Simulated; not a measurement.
**By hand: formation energy of LaWN3 (R3c) from the elements**

Subject: the formation energy of LaWN3 (R3c) from the elements. Reaction: La (P6₃/mmc) + W (bcc) + 3/2 N2 (gas) → LaWN3 (R3c). A negative value means that the right-hand side lies lower. The value is per atom of the solid.

LaWN3 (R3c), 10 atoms in the cell; this is a cell whose start was taken from, or built on, an entry of a structure database, and that this text hasn't matched to a measured one; spin state with PBE: run without spin. Conventional cell: a = b = 5.7023 Å, c = 13.9473 Å, α = β = 90.00°, γ = 120.00°.

Setting: static, neutral cells (PAW) whose structures rest at the PBE level. The program runs with its default PAW set. Other levels take these structures. The lattices are those relaxed with PBE, so at other levels the solids can be strained, which adds to the spread. A dispersion term (D3(BJ), or D4 for r2SCAN) was computed beside these levels and is taken off wherever the name lacks it. The runs are scalar-relativistic, without spin-orbit coupling. No Hubbard U is applied.

Total energies of the cells in eV, at zero smearing width. They compare only within one column; the weights balance every element.

| cell | atoms | weight | PBE | RPBE |
|---|---|---|---|---|
| LaWN3 (R3c) | 10 | +2 | -35583.92018 | -35637.44924 |
| La (P6₃/mmc) | 4 | −1 | -25000.38286 | -25038.99707 |
| W (bcc) | 1 | −4 | -10384.82305 | -10397.55426 |
| N2 (gas) | 2 | −6 | -768.02626 | -771.50821 |

PBE: 2 × (-35583.92018) − (-25000.38286) − 4 × (-10384.82305) − 6 × (-768.02626) = -20.008 eV; dividing by 20 atoms gives -1.00 eV/atom.

RPBE: 2 × (-35637.44924) − (-25038.99707) − 4 × (-10397.55426) − 6 × (-771.50821) = -16.635 eV; dividing by 20 atoms gives -0.83 eV/atom.

What follows from the PBE value: A formula unit of LaWN3 has 5 atoms, so it forms with -1.0004 × 5 = -5.002 eV, or -482.6 kJ/mol at 96.485 kJ/mol per eV.
